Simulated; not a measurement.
**BeSe, response to strain**

Consider BeSe in the zinc blende structure (space group F-43m, No. 216).

```xyz
2
Lattice="0.0000 2.5809 2.5809 2.5809 0.0000 2.5809 2.5809 2.5809 0.0000" Properties=species:S:1:pos:R:3 pbc="T T T"
Se     3.8714     3.8714     3.8714
Be     0.0000     0.0000     0.0000
```

Cartesian axes are those of the cell as printed.

Strains are applied to the cell and any free atomic positions relax.

Calculations: r2SCAN (PAW; 500 eV plane waves; scalar-relativistic without spin-orbit coupling).

Candidates:
(a) isotropic strain +4.89 %
(b) strain tensor (xx, yy, zz, yz, xz, xy) = (−1.54, +0.01, −0.78, −0.12, +1.87, −0.04) %
(c) tensor shear ε_yz = −1.26 %

Before the change:

| Quantity | Result |
|---|---|
| Smallest direct gap | 5.04 eV |

Task: Order them by smallest direct gap, lowest first.

Result: (a) isotropic strain +4.89 % (3.97 eV), (b) strain tensor (xx, yy, zz, yz, xz, xy) = (−1.54, +0.01, −0.78, −0.12, +1.87, −0.04) % (4.82 eV), (c) tensor shear ε_yz = −1.26 % (4.86 eV)

Whether these cells are dynamically stable was not tested.
